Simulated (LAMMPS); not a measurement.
System: a free film of Si (diamond structure), 12 Å thick, normal along the third conventional axis, 648 atoms, heated at 2.5e+12 K/s.

Computed with classical MD, pair style tersoff, file SiC_1994.tersoff, run in LAMMPS.

**Question.** Give the first temperature step at which 5 % of the atoms have moved over 2 Å as this potential yields it.

**Answer.** first temperature step at which 5 % of the atoms have moved over 2 Å: 2379 K.

Caution: the potential energy dips on heating as the film rearranges, far below this temperature.
